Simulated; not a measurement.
Step 4 of the relaxation of B on the Si site + C vacancy in 4H silicon carbide, charge +1: positions (Å) and forces (eV/Å). All values below come from PBE, PAW (plane waves to 420 eV). 2×2×2 shifted k-points, no spin polarisation. The relaxation began from host sites, with small random moves.

```
95
Lattice="9.2823 0.0000 0.0000 0.0000 10.7182 0.0000 0.0000 0.0000 10.1293" Properties=species:S:1:pos:R:3:forces:R:3 pbc="T T T"
B      0.0027    -0.4735     5.2382   -0.0224    0.7170   -0.1346
Si     0.0023     0.0124    10.1313   -0.0028    0.0064   -0.0681
Si     0.0028     1.8226     2.4758    0.0152    0.0456    0.0626
Si     0.0020     3.5755     7.5870   -0.0015    0.0141    0.0227
Si     1.5318     0.8568     7.5511   -0.0212   -0.0207   -0.0408
Si     1.5694     2.7274     5.0510   -0.0302    0.0001   -0.0272
Si     1.5425     2.6747    10.1032    0.0097   -0.0005   -0.0482
Si     1.5503     4.4898     2.5168    0.0066   -0.0007   -0.0257
C      0.0030     0.0309     1.9320   -0.0027   -0.0027   -0.0198
C     -0.0005    -0.0373     6.8259    0.0576   -0.1968   -0.1716
C      0.0019     3.5767     9.4889    0.0015    0.0078    0.0188
C      1.5390     0.8894     9.4741   -0.0012    0.0091    0.0478
C      1.5550     2.6946     1.8953   -0.0073    0.0080    0.0640
C      1.5236     2.6587     6.9293    0.0097    0.0080    0.0528
C      1.5408     4.4819     4.4199   -0.0214    0.0219    0.0106
Si     0.0018     5.3780     5.0692    0.0060   -0.0180   -0.0073
Si     0.0015     5.3668    10.1240    0.0023    0.0216   -0.0196
Si     0.0021     7.1556     2.5375   -0.0094   -0.0148   -0.0581
Si     0.0023     8.9219     7.5921   -0.0033   -0.0401    0.1441
Si     1.5493     6.2518     7.6036    0.0207   -0.0145    0.0099
Si     1.5355     8.0440     5.0797    0.1090   -0.1196   -0.0148
Si     1.5496     8.0481    10.1364   -0.0222    0.0016   -0.0232
Si     1.5223     9.8358     2.5815    0.0071   -0.0125   -0.0184
C      0.0015     5.3704     1.8916    0.0062   -0.0135    0.0269
C      0.0023     5.3588     6.9626   -0.0001   -0.0078   -0.0114
C      0.0025     7.1462     4.4416   -0.0058    0.0135   -0.0026
C      0.0019     8.9478     9.5055    0.0016   -0.0436    0.0471
C      1.5483     6.2585     9.5054   -0.0028   -0.0084   -0.0007
C      1.5427     8.0563     1.9086   -0.0064    0.0077    0.0337
C      1.5513     8.0307     6.9727   -0.0197   -0.0105   -0.0110
C      1.4305     9.8705     4.5047   -0.2527   -0.0705    0.1157
Si     3.0593    -0.0097     5.0819    0.0049    0.0271    0.0360
Si     3.0877    -0.0051    10.1310   -0.0100    0.0005   -0.0015
Si     3.0982     1.7834     2.5221    0.0340    0.0034   -0.0118
Si     3.0950     3.5679     7.5820    0.0050   -0.0055   -0.0222
Si     4.6439     0.8840     7.6037   -0.0290    0.0119    0.0248
Si     4.6433     2.6917     5.0656    0.0160   -0.0125    0.0138
Si     4.6426     2.6754    10.1223    0.0116   -0.0183   -0.0071
Si     4.6424     4.4751     2.5255    0.0152   -0.0096    0.0202
C      3.0812    -0.0025     1.9156   -0.0070    0.0021    0.0121
C      3.1009    -0.0050     6.9682   -0.0044   -0.0249   -0.0118
C      3.0707     1.7800     4.4259   -0.0111   -0.0093   -0.0161
C      3.0918     3.5688     9.4904   -0.0167    0.0090    0.0272
C      4.6429     0.8879     9.5129    0.0037    0.0028   -0.0078
C      4.6449     2.6840     1.8967   -0.0393    0.0182   -0.0178
C      4.6423     2.6704     6.9566    0.0176    0.0006   -0.0060
C      4.6433     4.4752     4.4328   -0.0095   -0.0210    0.0016
Si     3.0977     5.3751     5.0653    0.0494   -0.0036    0.0109
Si     3.0953     5.3631    10.1230   -0.0144    0.0073   -0.0212
Si     3.0936     7.1595     2.5298    0.0110    0.0209   -0.0025
Si     3.0974     8.9260     7.6033    0.0194    0.0046    0.0144
Si     4.6433     6.2499     7.5978   -0.0008   -0.0029   -0.0080
Si     4.6430     8.0485     5.0675    0.0165    0.0314    0.0265
Si     4.6428     8.0392    10.1310    0.0034    0.0053   -0.0054
Si     4.6425     9.8282     2.5381    0.0282    0.0246    0.0026
C      3.0980     5.3692     1.8931   -0.0164    0.0017    0.0077
C      3.0929     5.3539     6.9594   -0.0156   -0.0076   -0.0038
C      3.0907     7.1643     4.4357   -0.0174   -0.0256    0.0042
C      3.0967     8.9319     9.5057   -0.0094   -0.0127   -0.0061
C      4.6426     6.2512     9.4989    0.0057    0.0028    0.0055
C      4.6434     8.0458     1.8992   -0.0133   -0.0124    0.0102
C      4.6437     8.0349     6.9647   -0.0088   -0.0097   -0.0010
C      4.6444     9.8387     4.4437   -0.0274   -0.0195   -0.0411
Si     6.2276    -0.0094     5.0816    0.0002    0.0495    0.0594
Si     6.1977    -0.0063    10.1325    0.0183    0.0168    0.0086
Si     6.1884     1.7843     2.5229    0.0142   -0.0116   -0.0030
Si     6.1911     3.5681     7.5819   -0.0282    0.0004   -0.0022
Si     7.7542     0.8572     7.5525   -0.0145   -0.0202   -0.0215
Si     7.7193     2.7273     5.0510    0.0292    0.0196    0.0131
Si     7.7431     2.6750    10.1027    0.0023   -0.0159   -0.0128
Si     7.7356     4.4898     2.5179   -0.0006   -0.0085   -0.0262
C      6.2055    -0.0019     1.9175    0.0016   -0.0127    0.0052
C      6.1843    -0.0045     6.9691    0.0325   -0.0276   -0.0329
C      6.2191     1.7816     4.4274   -0.0400   -0.0343   -0.0325
C      6.1939     3.5691     9.4916    0.0114    0.0071    0.0025
C      7.7467     0.8882     9.4774    0.0004    0.0251    0.0012
C      7.7346     2.6939     1.8972   -0.0426    0.0295    0.0347
C      7.7611     2.6594     6.9329    0.0179   -0.0011   -0.0099
C      7.7448     4.4834     4.4215    0.0316   -0.0044   -0.0043
Si     6.1880     5.3759     5.0656   -0.0410    0.0016    0.0159
Si     6.1907     5.3633    10.1234    0.0055    0.0061   -0.0157
Si     6.1920     7.1591     2.5301    0.0097    0.0306    0.0059
Si     6.1893     8.9267     7.6032   -0.0158   -0.0075    0.0303
Si     7.7375     6.2515     7.6039   -0.0296   -0.0020    0.0112
Si     7.7512     8.0447     5.0807   -0.0953   -0.1226   -0.0246
Si     7.7362     8.0482    10.1373    0.0264    0.0093   -0.0164
Si     7.7661     9.8362     2.5839   -0.0414   -0.0024   -0.0439
C      6.1879     5.3685     1.8937    0.0091    0.0127    0.0048
C      6.1935     5.3543     6.9599    0.0146   -0.0130   -0.0064
C      6.1972     7.1654     4.4362   -0.0139   -0.0428    0.0039
C      6.1894     8.9314     9.5065    0.0039   -0.0107   -0.0181
C      7.7372     6.2590     9.5060    0.0095   -0.0157   -0.0075
C      7.7430     8.0574     1.9103    0.0203   -0.0108    0.0153
C      7.7359     8.0310     6.9734    0.0086   -0.0208   -0.0118
C      7.8556     9.8717     4.5065    0.2841   -0.0886    0.0967
```

The cell's energy here lies 0.027 eV above the relaxed end, reached after 7 steps.
